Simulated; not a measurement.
## W2C: element substitutions

The parent structure is W2C (space group P-3m1, No. 164; a = 3.035 Å, c = 4.657 Å).

Each row replaces one element on all its sites; cell and atoms are relaxed.

Method: DFT with PBE-D3(BJ), PAW potentials and a 420 eV plane-wave cutoff, no SOC, earlier PAW set.

```json
[
 {"case": "base", "density": "16.97 g/cm³", "c/a ratio": "1.534"},
 {"case": "W → Pt", "density": "17.61 g/cm³", "c/a ratio": "1.221"},
 {"case": "W → As", "density": "[?]", "c/a ratio": "[?]"},
 {"case": "C → Te", "density": "14.54 g/cm³", "c/a ratio": "2.013"}
]
```

Task: Complete the table.

Result: 
- W → As, density: 6.09 g/cm³
- W → As, c/a ratio: 1.923

No phonon test of stability was made. As relaxed here, Pt2C, As2C and W2Te are hypothetical phases, not in the database extracts checked. The final runs are not spin-polarised. Pt2C, As2C and W2Te changed shape or symmetry markedly on relaxing and may have left the parent's structure type. The D3 term's C6 switches between coordination references near this geometry, which can add small steps to energies.
